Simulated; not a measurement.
The reference is ZnCu2SnS4 (space group I-4, No. 82; a = 5.3737 Å, c = 10.7540 Å).

Levels (PAW): PBEsol (420 eV, no spin-orbit coupling); r2SCAN (500 eV, no spin-orbit coupling); HSE06 (420 eV, no spin-orbit coupling); PBEsol+SOC (420 eV, with spin-orbit coupling).

One geometry, relaxed with PBEsol, under each level:

The valence-band top lists the three highest levels at Γ (Kramers pairs under SOC), from the VBM.

```json
[
 {"level": "PBEsol", "band gap": "0.11 eV", "lowest conduction level above the VBM at special points": "Γ 0.11 eV; X 0.50 eV; G 0.75 eV; R 0.75 eV", "valence-band top at Γ": "0.00, -0.05, -0.05 eV", "pressure": "0.00 GPa"},
 {"level": "r2SCAN", "band gap": "(withheld)", "lowest conduction level above the VBM at special points": "(withheld)", "valence-band top at Γ": "–", "pressure": "(withheld)"},
 {"level": "HSE06", "band gap": "1.25 eV", "lowest conduction level above the VBM at special points": "Γ 1.25 eV; X 1.60 eV; G 1.85 eV", "valence-band top at Γ": "–", "pressure": "–"},
 {"level": "PBEsol+SOC", "band gap": "0.10 eV", "lowest conduction level above the VBM at special points": "Γ 0.10 eV; X 0.49 eV; G 0.74 eV; R 0.74 eV", "valence-band top at Γ": "0.00, -0.05, -0.07 eV", "pressure": "-0.03 GPa"}
]
```

Give the withheld r2SCAN results.


- r2SCAN, band gap: 0.45 eV
- r2SCAN, lowest conduction level above the VBM at special points: Γ 0.45 eV; X 0.75 eV; G 1.00 eV; R 1.00 eV
- r2SCAN, pressure: 1.52 GPa

Single points use the geometry relaxed with PBEsol. Their cutoffs differ, which shifts pressures a little. Differences between runs with and without spin-orbit coupling are approximate. Relaxations started from symmetric cells, and stability against distortions was not tested. The runs without spin-orbit coupling are not spin-polarised. Whether a small gap is open or closed can change with the level of theory.
